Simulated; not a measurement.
## Re under a change: uniaxial strain ε_xx = −2.50 %

Base system: Re in the hcp (Mg type) structure (space group P6_3/mmc, No. 194; a = 2.776 Å, c = 4.481 Å; relaxed with 0.1 eV smearing). Axes: x lies along a and z along c of the hexagonal cell.

The change: the cell is compressed by 2.50 % along x with no lateral relaxation, atoms relaxed at fixed cell.

Calculations: PBE, scalar-relativistic without spin-orbit coupling. k-mesh 24×24×13 (Γ-centred); smearing 0.1 eV (Fermi–Dirac).

| quantity | base | changed | shift |
|---|---|---|---|
| volume per atom | 14.96 Å³ | 14.58 Å³ | -0.374 Å³ |
| shortest interatomic distance | 2.755 Å | 2.707 Å | -0.048 Å |
| energy relative to the base (free energy F) | 0 meV/atom | +19 meV/atom | +19 meV/atom |
| pressure (mean of the normal stresses, compression positive) | 0.0 GPa | 9.9 GPa | +9.9 GPa |
| band gap | zero | zero | – |
| stress (xx, yy, zz, yz, xz, xy; compression positive) | – | (16.9, 7.2, 5.7, 0.0, 0.0, 0.0) GPa | – |

Whether these cells are dynamically stable was not tested. The final runs are not spin-polarised.
